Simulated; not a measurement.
Related cells compared by their band gap.

Cell A: Zn (hcp, P6₃/mmc), 2 atoms in the cell, k-point mesh 30×30×12 on the run's own vectors.
```cif
data_Zn2
_chemical_formula_sum 'Zn2'
_space_group_name_H-M_alt 'P 1'
_space_group_IT_number 1
_cell_length_a 2.64697
_cell_length_b 2.64697
_cell_length_c 5.02481
_cell_angle_alpha 90.000
_cell_angle_beta 90.000
_cell_angle_gamma 120.000
loop_
_space_group_symop_operation_xyz
  'x, y, z'
loop_
_atom_site_label
_atom_site_type_symbol
_atom_site_fract_x
_atom_site_fract_y
_atom_site_fract_z
_atom_site_occupancy
Zn1 Zn 0.33333 0.66667 0.25000 1
Zn2 Zn 0.66667 0.33333 0.75000 1
```

Cell B: ZnO (wurtzite, P6₃mc), 4 atoms in the cell, k-point mesh 12×12×8 on the run's own vectors.
```yaml
crystal:
  lattice:
    - [3.27991, 0.00000, 0.00000]
    - [-1.63996, 2.84049, 0.00000]
    - [0.00000, 0.00000, 5.29421]
  atoms:
    - { symbol: Zn, position: [0.66667, 0.33333, 0.50062] }
    - { symbol: Zn, position: [0.33333, 0.66667, 0.00062] }
    - { symbol: O, position: [0.66667, 0.33333, 0.87969] }
    - { symbol: O, position: [0.33333, 0.66667, 0.37969] }
```

Plane-wave PAW calculations with the program, its PAW set soft_1, cutoff 420 eV, 500 eV for r2SCAN. The structures are at rest with PBE; other levels are single points on them. Neutral cells; Fermi-Dirac smearing of at most 0.10 eV in the solids, energies taken to zero width. The lattices are those relaxed with PBE, so at other levels the solids can be strained, which adds to the spread. A dispersion term ran beside these levels; it doesn't touch the electrons. Gaps are highest filled to lowest empty Kohn-Sham level on the run's k-point mesh, states of defects and surfaces included; edges off the mesh make the true gap smaller, and under 0.08 eV counts as none.

Question: Give the band gap (eV) at the level PBE, cell by cell.

Answer: 
```tsv
cell	PBE
A	none
B	0.74 (direct)
```

With PBE the value of B exceeds that of A by 0.74 eV.

Question: And at the other levels?

Answer: 
```json
[
 {"system": "A", "r2SCAN": "none"},
 {"system": "B", "r2SCAN": "1.17 (direct)"}
]
```

With r2SCAN the value of B exceeds that of A by 1.17 eV.
